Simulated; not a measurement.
LaI₃ (Cmcm, No. 63; cell taken from a computed entry) was calculated with LDA (PAW).

Numerical settings: plane-wave cutoff 500 eV, 10×10×4 k mesh (along the axes of the cell as run), gaussian smearing 0.02 eV, scalar-relativistic PAW data made under PBE.

Cell (relaxed at this level):

```
LaI3
1.0
    2.17127    -6.78695     0.00000
    2.17127     6.78695     0.00000
    0.00000     0.00000     9.80016
La I
2 6
Direct
  0.25679   0.74321   0.25000
  0.74321   0.25679   0.75000
  0.64281   0.35719   0.43695
  0.35719   0.64281   0.56305
  0.35719   0.64281   0.93695
  0.64281   0.35719   0.06305
  0.07597   0.92403   0.75000
  0.92403   0.07597   0.25000
```

Q: What does this level give for the band gap?

A: 
- band gap: 1.54 eV (on the SCF k mesh)

Note: the relaxation could not lower the start's symmetry, so the cell can be a saddle point above a distorted one.

Spin–orbit coupling is not included; with these elements it can move the gap by several tenths of an eV or more.

Computed values are for the static lattice.
